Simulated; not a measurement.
Volume per atom of GeSe (model structure, started from the MnP type, Pnma, No. 62, 8 atoms in the cell) at several levels of theory

No measured value is used here.

```
level (code)         value (Å³/atom)
-------------------  ---------------
PBE                   24.31
PBEsol                21.70
PBE-D3(BJ)            23.58
```

PBE-D3(BJ): a distance lies near a switch of the dispersion term, which can move the cell. The program's density-functional and Hartree–Fock values are scalar-relativistic unless marked +SOC, with PAW data made under PBE.

A model structure was made by putting elements into a prototype or built by hand; this one shares its formula and space group with ordinary layered GeSe (GeS type), but is a different structure, so its volumes aren't those of the ordinary phase.

The program is a first-principles code.
